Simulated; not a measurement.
The reference is BAs in the zinc blende structure (space group F-43m, No. 216; a = 4.7679 Å). Axes: x, y, z lie along the cube axes.

It is then changed as follows: the cell is compressed by 2.53 % along x with no lateral relaxation; the atoms relax in the strained cell.

Levels (PAW): PBEsol (420 eV, spin-orbit coupling left out); r2SCAN (500 eV, spin-orbit coupling left out); HSE06 (420 eV, spin-orbit coupling left out).

One geometry, relaxed with PBEsol, under each level:

| level | band gap | lowest conduction level above the VBM at special points | electron mass | hole mass | pressure |
|---|---|---|---|---|---|
| PBEsol | 0.67 eV | M 0.91 eV; X 1.24 eV; S₀ 1.49 eV; S 1.49 eV | 1.1 mₑ along k, 0.21 mₑ across (off the special points) | 0.24 mₑ along x, 0.21 mₑ across (at Γ) | 3.78 GPa |
| r2SCAN | 0.93 eV | M 1.19 eV; X 1.50 eV; S₀ 1.80 eV; S 1.80 eV | 1.1 mₑ along k, 0.21 mₑ across (off the special points) | 0.23 mₑ along x, 0.20 mₑ across (at Γ) | 5.40 GPa |
| HSE06 | 1.39 eV | M 1.65 eV; X 1.96 eV; S₀ 2.27 eV; Γ 3.87 eV | – | – | – |

Single points use the geometry relaxed with PBEsol. Their cutoffs differ, which shifts pressures a little. HSE06 gaps are upper bounds (no full band path). Effective masses come from finite differences of ±0.01 Å⁻¹. Along k means along the line from Γ to the band edge. No phonon test of stability was made. Labels are those of the standard path for the cell's own space group.
